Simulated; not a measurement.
## Amorphous Si22Ba3O47

Preparation: random packing, a CHGNet melt and quench, and a DFT relaxation. O atoms were pushed apart under 1.9 Å during the dynamics, to hinder bonds among them. The hot cell started wider than the set density and was brought back towards it in steps. It is the lowest in DFT energy of 2 quenches. It is a model cell: composition and starting density were chosen by hand, and all elements were melted together. No dispersion term was used.

Methods: PBE, scalar-relativistic without spin-orbit coupling; r2SCAN, scalar-relativistic without spin-orbit coupling; HSE06, scalar-relativistic without spin-orbit coupling. Geometry, pressure, stress and energy are those of the PBE run. Its sampling: a 2×2×2 Γ-centred mesh; Fermi-Dirac width 0.02 eV; no spin polarisation. Other functionals are single points at the zone centre (r2SCAN at 500 eV; exact exchange cut at the cell's faces), also without spin polarisation. At PBE the levels at the filled edge of the gap are localised (band-tail or defect states), and the nearest spread-out levels lie 5.6 eV apart at the zone centre.

The number of atoms in the cell comes out as 72, the density (volume relaxed, without dispersion) is 2.66 g/cm³ and the volume per atom is 15.45 Å^3. The pressure on a 2×2×2 Γ-centred mesh is 0.01 GPa. The largest force and stress component on that mesh (the relaxation ran on the zone centre alone) is 0.03 eV/Å and 0.0 GPa, the energy relative to alpha cristobalite + rock-salt BaO (lowest mix at this level among the phases computed, not always the ambient ones) is 1.0 kJ/mol of atoms and the level gap on a 2×2×2 Γ-centred mesh (PBE) comes out as 4.46 eV. The level gap at the zone centre (PBE) is 4.46 eV, the level gap at the zone centre (r2SCAN) is 5.05 eV and the level gap at the zone centre (HSE06) comes out as 6.11 eV.

Cut-offs for bonds: Si-Si 2.60 Å, Si-Ba 3.59 Å, Si-O 2.04 Å, Ba-Ba 4.73 Å, Ba-O 3.37 Å, O-O 1.58 Å. Two cations that share two anions don't count as bonded, nor two that share one unless they lie closer than Si-Si 2.38 Å, Si-Ba 3.49 Å, Ba-Ba 4.60 Å.

| Property | Value |
|---|---|
| Mean coordination of Si by anions | 4.05 (21 with 4, 1 with 5) |
| Mean coordination of Ba by anions | 6.33 (1 with 5, 1 with 6, 1 with 8); 2 close contacts or bonds to cations besides |
| Mean coordination of O | 2.30 (34 with 2, 12 with 3, 1 with 4) |
| Mean Si-O bond | 1.644 Å (spread 0.040 Å, 89 counted) |
| Mean Ba-O bond | 2.818 Å (spread 0.232 Å, 19 counted) |

Its density started from a set value of 2.75 g/cm³. The simulated quench (nominally 310 K/ps over its main leg) is rapid and tends to freeze in more defects than a deposited or slowly cooled glass has. One small periodic cell is one sample of the glass; other quenches scatter about these values. Volume and shape were free in the relaxation.
